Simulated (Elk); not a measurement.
**Several settings converged on Ir (Fm-3m, 1 atom in the cell)**

```
Ir
1.0
    0.00000     1.91040     1.91040
    1.91040     0.00000     1.91040
    1.91040     1.91040     0.00000
Ir
1
Direct
  0.00000   0.00000   0.00000
```

Base method: PBE, all-electron FP-LAPW, Elk's shipped species files, APW+lo basis with extra local orbitals (Elk).

Base settings: xctype = 20; rgkmax = 8; swidth = 0.00367493 Ha; ngridk = 9 9 9; gmaxvr = 16 1/bohr; nxlo = 2; lorbcnd = true; rmtscf = 0.86; lmaxi = 2; maxscl = 100.

**The density cutoff**

The second cell is the first with its lattice scaled by 0.98.

The mesh stays at the base's, so the ladder's end is converged at best in this setting alone.

Only quantities that move along the ladder and can be compared are tabulated.

```tsv
gmaxvr	free energy less the last step's (meV/atom)	energy of the compressed cell less the first (meV/atom)
6.6 1/bohr	-0.99	140.13
7.4 1/bohr	2.29	138.10
8.1 1/bohr	2.05	139.50
9.4 1/bohr	1.56	139.61
10.5 1/bohr	1.49	139.49
11.5 1/bohr	0.96	139.68
13.3 1/bohr	0.64	139.62
16 1/bohr	0.00	139.70
```

Coarsest gmaxvr that holds the energy of the compressed cell less the first within 0.5 meV/atom of the last step, with all finer ones: 8.1 1/bohr; the step before is off by 1.6 meV/atom.

Coarsest gmaxvr that holds the free energy within 0.5 meV/atom: not settled: the last two steps still differ by 0.64 meV/atom, over half the tolerance, so the ladder does not show it.

The energy difference between the two cells stays within 1 meV/atom of the last step's from 8.1 1/bohr on, the total only from 11.5 1/bohr on: much of the error is common to both cells and cancels.

Two neighbours can agree and both be off: 7.4 1/bohr and 8.1 1/bohr differ by 0.24 meV/atom in the free energy, yet lie about 2.0 meV/atom from the last step.

**The setting lmaxapw**

The mesh stays at the base's, so the ladder's end is converged at best in this setting alone.

Only quantities that move along the ladder and can be compared are tabulated.

```tsv
lmaxapw	free energy less the last step's (meV/atom)
6	-108.94
7	-44.61
9	-4.72
10	-0.85
12	-0.02
14	0.00
```

Coarsest lmaxapw that holds the free energy within 0.5 meV/atom of the last step, with all finer ones: 12; the step before is off by 0.85 meV/atom.

On the base run: the starting cell has typed, rounded lattice constants, without a prior relaxation at this level. Its lattice was rescaled by up to half a per cent. Spin polarisation is off. Values depend on the basis (sphere radii, cutoffs, local orbitals), which need not be converged.

Left out of this page: 2 runs of the series outside the window shown, repeating another row's setting, or not comparable.
